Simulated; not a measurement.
Ge in the β-tin structure (start mp-78), a metallic high-pressure phase and not the diamond-type ground state, relaxed at zero pressure with HSE06 (plane waves, PAW).

Numerical settings: plane-wave cutoff 520 eV, 10×10×10 k mesh, Fermi–Dirac smearing 0.03 eV, scalar-relativistic PAW data made under PBE.

Starting structure:

```
CELL_PARAMETERS angstrom
     -2.57449     2.57449     1.39742
      2.57449    -2.57449     1.39742
      2.57449     2.57449    -1.39742
ATOMIC_POSITIONS crystal
  Ge 0.25000 0.75000 0.50000
  Ge 0.50000 0.50000 0.00000
```

### Question
Into what structure does the relaxation of cell and atoms lead at this level, with the symmetry of the start kept?

### Answer
The volume goes up by 0.2 %; final space group I4_1/amd.
```
CELL_PARAMETERS angstrom
     -2.55081     2.55081     1.42679
      2.55081    -2.55081     1.42679
      2.55081     2.55081    -1.42679
ATOMIC_POSITIONS crystal
  Ge 0.25000 0.75000 0.50000
  Ge 0.50000 0.50000 0.00000
```

Note: the relaxation could not lower the start's symmetry, so the cell can be a saddle point above a distorted one.

The start mp-78 is a Materials Project structure.
